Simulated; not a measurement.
Here is the system:

```xyz
8
Lattice="3.4924 0.0000 0.0000 0.0000 7.1976 0.0000 0.0000 0.0000 5.0080" Properties=species:S:1:pos:R:3 pbc="T T T"
P      1.7462     6.4926     3.9265
P      0.0000     0.7050     1.4225
P      1.7462     2.4628     3.5333
P      0.0000     4.7348     1.0293
B      0.0000     6.4588     0.0386
B      1.7462     0.7388     2.5426
Al     0.0000     2.6152     0.0136
Al     1.7462     4.5824     2.5176
```

No spin polarisation.

Method: r2SCAN, no SOC. k-mesh 9×5×7 (Γ-centred); smearing 0.05 eV (Fermi–Dirac).

Q: Predict the band gap and electron mass.

A: The band gap is 0.79 eV and the electron mass is 0.48 mₑ along a, 0.17 mₑ along b, 1.3 mₑ along c (at Γ).

These are small ordered cells, not random alloys; other orderings at the same x differ. Effective masses come from finite differences of ±0.01 Å⁻¹. Whether these cells are dynamically stable was not tested. The cell was made from AlP by this change: x(B) = 0.5, 8 atoms, Pmn2_1.
